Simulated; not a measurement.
A periodic model of liquid or glassy (it is in mid-quench) Si$_{34}$N$_{36}$: The frame is taken from the quench, at a set temperature of 2392 K (mean kinetic temperature of the ramp that ends there 2764 K), run with the CHGNet potential and a short-range wall. N atoms were pushed apart under 1.9 Å during the dynamics, to hinder bonds among them. The volume is set by the preparation, not predicted. It is a model cell: composition and starting density were chosen by hand, and all elements were melted together. Formal charges leave 28 electrons over. Levels lie close to the Fermi energy in this frame, and no moments were tried. The stretch lasted under a few ps.

```
CELL_PARAMETERS angstrom
      9.33661     0.00000     0.00000
      0.00000     9.33661     0.00000
      0.00000     0.00000     9.33661
ATOMIC_POSITIONS crystal
  Si 0.36521 0.70095 0.25548
  Si 0.19069 0.21316 0.22005
  Si 0.47796 0.26342 0.45311
  Si 0.89767 0.38655 0.16477
  Si 0.93522 0.02124 0.27690
  Si 0.11805 0.25514 0.49122
  Si 0.92844 0.84706 0.49945
  Si 0.40772 0.38887 0.16063
  Si 0.59761 0.89095 0.40415
  Si 0.52373 0.92829 0.86424
  Si 0.40533 0.17002 0.97823
  Si 0.07661 0.78097 0.76233
  Si 0.14177 0.53695 0.07722
  Si 0.76075 0.17673 0.40065
  Si 0.29245 0.84365 0.53592
  Si 0.75147 0.02850 0.99111
  Si 0.89128 0.47946 0.91042
  Si 0.84287 0.10113 0.67811
  Si 0.95131 0.50177 0.61837
  Si 0.65729 0.46914 0.37374
  Si 0.19110 0.34424 0.77693
  Si 0.10307 0.57905 0.37837
  Si 0.45775 0.73480 0.70464
  Si 0.81422 0.70386 0.28200
  Si 0.56621 0.42132 0.79716
  Si 0.15751 0.88415 0.07461
  Si 0.19017 0.12649 0.65531
  Si 0.87319 0.78015 0.00729
  Si 0.61637 0.51503 0.08562
  Si 0.41174 0.99023 0.18849
  Si 0.01705 0.09711 0.95669
  Si 0.72494 0.77608 0.71108
  Si 0.50287 0.10671 0.68879
  Si 0.67744 0.57925 0.59984
  N  0.80029 0.46345 0.51510
  N  0.22732 0.35223 0.09581
  N  0.43938 0.20989 0.15474
  N  0.76551 0.69466 0.11359
  N  0.12702 0.47953 0.52960
  N  0.78378 0.89257 0.39778
  N  0.30594 0.02067 0.03423
  N  0.46672 0.54228 0.24106
  N  0.72079 0.43291 0.20083
  N  0.97824 0.72115 0.35919
  N  0.15897 0.96647 0.57864
  N  0.71545 0.86726 0.86625
  N  0.26631 0.73660 0.70835
  N  0.60994 0.07461 0.34531
  N  0.13519 0.16060 0.82959
  N  0.25465 0.68940 0.11316
  N  0.25903 0.70098 0.39070
  N  0.28466 0.26260 0.37283
  N  0.66691 0.68927 0.37022
  N  0.43626 0.85594 0.29877
  N  0.07498 0.90272 0.89253
  N  0.88304 0.19680 0.27083
  N  0.86260 0.90619 0.66645
  N  0.84726 0.15533 0.89390
  N  0.57398 0.01254 0.02733
  N  0.68185 0.18253 0.60030
  N  0.04803 0.43751 0.79318
  N  0.95030 0.91017 0.12686
  N  0.50326 0.44545 0.98493
  N  0.36241 0.20073 0.64144
  N  0.95688 0.71389 0.63019
  N  0.74770 0.52491 0.79109
  N  0.55974 0.86250 0.58297
  N  0.02316 0.47866 0.23172
  N  0.97929 0.66927 0.92794
  N  0.51680 0.53912 0.67727
```

Level of theory: PBE, scalar-relativistic without spin-orbit coupling (plane waves to 420 eV, PAW). Sampling: the zone centre alone; Fermi-Dirac width 0.1 eV; no spin polarisation. One k-point is coarse where levels lie close to the Fermi energy, as here: forces can move by some tenths of an eV/Å on a denser mesh.

### Question
What static pressure (without the ions' kinetic part) does the frame have on this sampling and cutoff?

### Answer
5.14 GPa

### Question
What forces act on the atoms?

### Answer

```json
[
 {"atom": "Si1", "Fx": "0.11", "Fy": "-3.33", "Fz": "-0.55"},
 {"atom": "Si2", "Fx": "-0.23", "Fy": "-0.37", "Fz": "0.30"},
 {"atom": "Si3", "Fx": "-1.74", "Fy": "-1.13", "Fz": "-0.67"},
 {"atom": "Si4", "Fx": "-3.33", "Fy": "-3.90", "Fz": "-1.77"},
 {"atom": "Si5", "Fx": "2.04", "Fy": "-1.44", "Fz": "1.28"},
 {"atom": "Si6", "Fx": "-0.18", "Fy": "4.91", "Fz": "-4.17"},
 {"atom": "Si7", "Fx": "1.70", "Fy": "-0.15", "Fz": "0.18"},
 {"atom": "Si8", "Fx": "-2.76", "Fy": "-1.28", "Fz": "-1.93"},
 {"atom": "Si9", "Fx": "1.16", "Fy": "0.14", "Fz": "-0.51"},
 {"atom": "Si10", "Fx": "0.90", "Fy": "-1.08", "Fz": "0.96"},
 {"atom": "Si11", "Fx": "0.78", "Fy": "0.05", "Fz": "-1.58"},
 {"atom": "Si12", "Fx": "0.82", "Fy": "-1.40", "Fz": "-0.42"},
 {"atom": "Si13", "Fx": "-0.20", "Fy": "-0.72", "Fz": "0.39"},
 {"atom": "Si14", "Fx": "-3.97", "Fy": "-0.62", "Fz": "2.25"},
 {"atom": "Si15", "Fx": "-3.24", "Fy": "-2.04", "Fz": "0.03"},
 {"atom": "Si16", "Fx": "-0.45", "Fy": "-0.71", "Fz": "-0.93"},
 {"atom": "Si17", "Fx": "2.16", "Fy": "1.15", "Fz": "-1.39"},
 {"atom": "Si18", "Fx": "-0.46", "Fy": "0.22", "Fz": "0.04"},
 {"atom": "Si19", "Fx": "3.83", "Fy": "1.60", "Fz": "0.73"},
 {"atom": "Si20", "Fx": "-0.71", "Fy": "-0.16", "Fz": "-0.26"},
 {"atom": "Si21", "Fx": "2.62", "Fy": "-0.97", "Fz": "1.20"},
 {"atom": "Si22", "Fx": "-0.10", "Fy": "2.39", "Fz": "0.49"},
 {"atom": "Si23", "Fx": "-2.25", "Fy": "-0.97", "Fz": "1.12"},
 {"atom": "Si24", "Fx": "2.31", "Fy": "2.48", "Fz": "0.98"},
 {"atom": "Si25", "Fx": "1.19", "Fy": "-2.19", "Fz": "3.31"},
 {"atom": "Si26", "Fx": "0.23", "Fy": "-0.01", "Fz": "-2.01"},
 {"atom": "Si27", "Fx": "0.99", "Fy": "-2.98", "Fz": "2.54"},
 {"atom": "Si28", "Fx": "-1.18", "Fy": "3.71", "Fz": "-0.46"},
 {"atom": "Si29", "Fx": "3.69", "Fy": "6.11", "Fz": "3.06"},
 {"atom": "Si30", "Fx": "3.63", "Fy": "5.64", "Fz": "-2.91"},
 {"atom": "Si31", "Fx": "1.72", "Fy": "-0.18", "Fz": "-1.69"},
 {"atom": "Si32", "Fx": "3.20", "Fy": "3.30", "Fz": "-1.55"},
 {"atom": "Si33", "Fx": "3.57", "Fy": "0.16", "Fz": "0.69"},
 {"atom": "Si34", "Fx": "1.69", "Fy": "-0.16", "Fz": "-0.03"},
 {"atom": "N35", "Fx": "-0.62", "Fy": "0.29", "Fz": "-0.68"},
 {"atom": "N36", "Fx": "0.93", "Fy": "3.60", "Fz": "-1.06"},
 {"atom": "N37", "Fx": "0.12", "Fy": "-0.37", "Fz": "1.60"},
 {"atom": "N38", "Fx": "-3.02", "Fy": "-2.09", "Fz": "-0.92"},
 {"atom": "N39", "Fx": "-3.01", "Fy": "-2.73", "Fz": "-0.28"},
 {"atom": "N40", "Fx": "0.89", "Fy": "1.07", "Fz": "-3.20"},
 {"atom": "N41", "Fx": "-1.67", "Fy": "-4.34", "Fz": "1.60"},
 {"atom": "N42", "Fx": "1.58", "Fy": "-0.51", "Fz": "-0.80"},
 {"atom": "N43", "Fx": "1.41", "Fy": "-1.83", "Fz": "2.04"},
 {"atom": "N44", "Fx": "0.73", "Fy": "-1.24", "Fz": "0.16"},
 {"atom": "N45", "Fx": "0.14", "Fy": "-1.96", "Fz": "-0.90"},
 {"atom": "N46", "Fx": "-0.06", "Fy": "-0.20", "Fz": "2.73"},
 {"atom": "N47", "Fx": "0.92", "Fy": "0.90", "Fz": "-1.53"},
 {"atom": "N48", "Fx": "-1.94", "Fy": "1.08", "Fz": "0.89"},
 {"atom": "N49", "Fx": "1.12", "Fy": "1.75", "Fz": "-1.26"},
 {"atom": "N50", "Fx": "-2.63", "Fy": "0.56", "Fz": "-2.71"},
 {"atom": "N51", "Fx": "-2.64", "Fy": "-0.48", "Fz": "3.89"},
 {"atom": "N52", "Fx": "0.70", "Fy": "0.04", "Fz": "1.35"},
 {"atom": "N53", "Fx": "-3.71", "Fy": "-3.96", "Fz": "4.39"},
 {"atom": "N54", "Fx": "2.80", "Fy": "2.09", "Fz": "0.17"},
 {"atom": "N55", "Fx": "-0.17", "Fy": "1.93", "Fz": "2.91"},
 {"atom": "N56", "Fx": "-0.72", "Fy": "1.82", "Fz": "-1.94"},
 {"atom": "N57", "Fx": "-0.96", "Fy": "5.62", "Fz": "-0.54"},
 {"atom": "N58", "Fx": "-0.38", "Fy": "-1.26", "Fz": "-0.46"},
 {"atom": "N59", "Fx": "-2.39", "Fy": "0.30", "Fz": "1.07"},
 {"atom": "N60", "Fx": "-0.30", "Fy": "-1.07", "Fz": "0.74"},
 {"atom": "N61", "Fx": "-6.87", "Fy": "2.42", "Fz": "-0.65"},
 {"atom": "N62", "Fx": "0.44", "Fy": "0.38", "Fz": "-0.89"},
 {"atom": "N63", "Fx": "-2.12", "Fy": "-1.22", "Fz": "-3.93"},
 {"atom": "N64", "Fx": "0.82", "Fy": "-0.62", "Fz": "-1.19"},
 {"atom": "N65", "Fx": "1.82", "Fy": "-5.67", "Fz": "1.52"},
 {"atom": "N66", "Fx": "0.37", "Fy": "-1.68", "Fz": "1.98"},
 {"atom": "N67", "Fx": "-2.19", "Fy": "-1.06", "Fz": "1.78"},
 {"atom": "N68", "Fx": "4.16", "Fy": "3.60", "Fz": "1.08"},
 {"atom": "N69", "Fx": "2.38", "Fy": "-4.68", "Fz": "-1.48"},
 {"atom": "N70", "Fx": "-3.47", "Fy": "3.46", "Fz": "-2.19"}
]
```
(forces in eV/Å)
